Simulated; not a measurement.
**Unnamed-code run on CdS (F-43m, 2 atoms in the cell): self-consistent single point**

Computed with HSE06, default PAW files made with PBE (plane waves; the unnamed code).

The input file:

Unnamed-code input:
```yaml
crystal:
  lattice:
    - [0.000000, 3.010054, 3.010054]
    - [3.010054, 0.000000, 3.010054]
    - [3.010054, 3.010054, 0.000000]
  atoms:
    - { symbol: Cd, position: [0.000000, 0.000000, 0.000000] }
    - { symbol: S, position: [0.250000, 0.250000, 0.250000] }
basis:
  ecutwfc: 420.0
kpoints:
  mp_grid:
    grid: [8, 8, 8]
hamiltonian:
  xc: hse06
  pseudopotentials:
    kind: paw
scf:
  occupations:
    method: fixed
output:
  forces: true
  eigenvalues: true
  stress: true
```

The program printed (abridged):

```
WARN output.stress: scf.convergence.dr2_threshold = 1e-7 eV (the SCF's general default) is looser than the 2e-10 eV advised for a printed stress (1e-10 eV for …
WARN output.stress: scf.exx.energy_threshold = 1e-6 eV is looser than the 2e-8 eV advised for a stress under a hybrid functional (1e-8 eV for each atom of the …
WARN dft: RAYON_NUM_THREADS=1 ignored (pool sized by the plan → 1); use --threads N
Pseudopotentials: kind: paw
Pseudopotential: Cd, paw, valence charge 20
Pseudopotential: S, paw, valence charge 6
davidson cushion auto → on  (no smearing: the cushion is to keep the highest requested band from converging to the state above it …
Crystal: 2 atoms, lattice volume = 54.545 Å³
Basis set: ecut = 420 eV, 1067 PW (Γ), exchange–correlation on 60×60×60 points (8 copies of the dense FFT grid, shifted against one another)
Bands: 17, of which v1, the nominal top of the filled ones, is band 13 counted from 1 (12 counted from 0)
Symmetry: 24 space group operations
Space group: F-43m (ITA 216), of the structure as read, at distance tolerance 3.8e-5 Å
k-points: 29 of 512 (time reversal used)
PAW frozen core: Cd, regenerated for the run's functional, and the local potential with it
PAW frozen core: S, regenerated for the run's functional, and the local potential with it
Initial density: superposition of atomic densities (neutral atoms: chi_scale 0, normalization atom), corrected by the library's trained network
Initial wavefunctions: pseudopotential atomic-orbital guess
Eigensolver: davidson
Functional: x = pbe(κ = 0.804, μ = 0.2195149727645171), c = pbe(β = 0.06672455060314922), warm-up for x = pbe(κ = 0.804, μ = 0.2195149727645171) + 0.25 (exact − pbe) at short range (hse, ω = 0.20786987370883472 Å⁻¹), c = pbe(β = [...]
   [... inner SCF lines left out ...]
SCF 1 stopped early in 2 iterations: F = -9157.808397 eV  dr2 = 4.56e-5
Functional: x = pbe(κ = 0.804, μ = 0.2195149727645171) + 0.25 (exact − pbe) at short range (hse, ω = 0.20786987370883472 Å⁻¹), c = pbe(β = 0.06672455060314922); HSE06 as pw.x's `hse` composes it (authors' and Libxc's form: `xc: wpbeh`)
Exchange kernel: α = 0.2500, screened, ω = 0.2079 Å⁻¹, Wigner–Seitz truncation, v(0) = 1046.9320 eV·Å³, q-mesh 8×8×8, nearest image of the exchange supercell L = 34.05 Å, pair-density grid 18×18×18, without the augmentation charges, whose exchange [...]
SCF 2 stopped early in 6 iterations: F = -9162.153686 eV  dr2 = 1.65e-6
hybrid outer 1: dexx = +8.683e-3 eV, tail = 2.51e-5 eV
Exchange kernel: α = 0.2500, screened, ω = 0.2079 Å⁻¹, Wigner–Seitz truncation, v(0) = 1046.9320 eV·Å³, q-mesh 8×8×8, nearest image of the exchange supercell L = 34.05 Å, pair-density grid 18×18×18, without the augmentation charges, whose exchange [...]
SCF 3 converged in 4 iterations: F = -9162.153711 eV  dr2 = 1.23e-8
hybrid outer 2: dexx = +2.286e-7 eV, tail = 4.52e-8 eV, Δε = 2.34e-3 eV (about 1.19e-4 eV left of the loop's levels)
hybrid SCF converged: 2 outer / 10 inner (+2 warm-up), last move |dexx| = 2.29e-7 eV, tail = 4.52e-8 eV
Stability not checked (fock_operator)
Free energy (F): -9162.153711 eV
Frozen-core exchange: fock
Harris-Foulkes:  -9162.153711 eV  (|F-HF|=1.08e-8)
Internal energy: -9162.153711 eV  (E = F + TS)
E sigma→0 (E₀):  -9162.153711 eV
Fermi energy:    5.017408 eV
--- Per-component energies (eV) ---
  E_band       = -597.643573
  E_kinetic    = 610.489691
  E_local      = -4155.316107  (includes V_loc(G=0)·N_el)
  E_nonlocal   = 62.973880
  E_hartree    = 1903.528803
  E_xc         = -218.088550
  E_vxc        = -244.454334  (∫ρ·V_xc dr)
  E_exx        = -99.458188  (= α·E_x^exact, valence–valence)
  E_paw        = -4644.678788  (= ΣΔE_a)
  E_vpaw       = -479.482281  (= ΣTr[D̂ρ^β])
  E_aug_tail   = 0.000014  (compensation charges beyond the density's cutoff)
  E_ewald      = -2620.909113
  E_core_change = -0.695354  (= ΣΔE_core)
  E_smearing   = -0.000000  (= −TS)
  E_closure    = 0.000000  (closes the sum)
  Σ components = -9162.153711   (vs F -9162.153711, Δ=-1.82e-12)
--- Forces (eV/Å), atoms counted from 1 ---
  atom   1  Cd     0.00000000     0.00000000     0.00000000
  atom   2  S     -0.00000000     0.00000000     0.00000000
  max |Σ_I F_I| component: 3.70e-17 eV/Å
--- Stress (GPa, compression-positive) ---
       -3.463226       0.000000      -0.000000
       -0.000000      -3.463226       0.000000
        0.000000       0.000000      -3.463226
  P = ⅓ Tr σ = -3.4632 GPa (-34.632 kbar)
  The stress holds the Pulay correction. Without it, at fixed plane waves, as pw.x and ABINIT print it: P = -3.5638 GPa
--- Band table (eV; the first three rows and the last of 29) ---
  k-point 0: bands = ["-101.2036", "-60.9363", "-60.9363", "-60.9363", "-7.9755", "-3.6180", "-3.6180", "-3.6180", "-3.2518", "-3.2518", "5.0174", "5.0174", "5.0174", "6.9383", "12.6956", "12.6956", "12.6956"]
  k-point 1: bands = ["-101.2036", "-60.9363", "-60.9363", "-60.9363", "-7.9220", "-3.6008", "-3.6008", "-3.5611", "-3.2524", "-3.2524", "4.0885", "4.9094", "4.9094", "7.7206", "12.3884", "12.8848", "12.8848"]
  k-point 2: bands = ["-101.2036", "-60.9363", "-60.9363", "-60.9363", "-7.7934", "-3.5635", "-3.5635", "-3.3769", "-3.2489", "-3.2489", "2.6405", "4.6641", "4.6641", "8.6179", "12.2929", "13.1727", "13.1727"]
  k-point 28: bands = ["-101.2035", "-60.9365", "-60.9363", "-60.9361", "-7.5071", "-3.4343", "-3.4241", "-3.2857", "-3.2414", "-2.7100", "1.3627", "2.9850", "3.0309", "11.3298", "11.4154", "13.2147", "14.0688"]
```

The run converged, with 12 iterations in all over 3 SCF loops.

The starting cell comes from a database of computed structures (which also holds hypothetical and non-ambient phases and stackings), without a prior relaxation at this level. Its lattice was rescaled by a random factor within 2.5 % of one. With a pressure of about -3 GPa the cell is away from its equilibrium volume at this level. The unnamed code's pressure includes its estimate of the finite-basis (Pulay) stress.

Cost on one core of a shared machine: roughly 2 min.
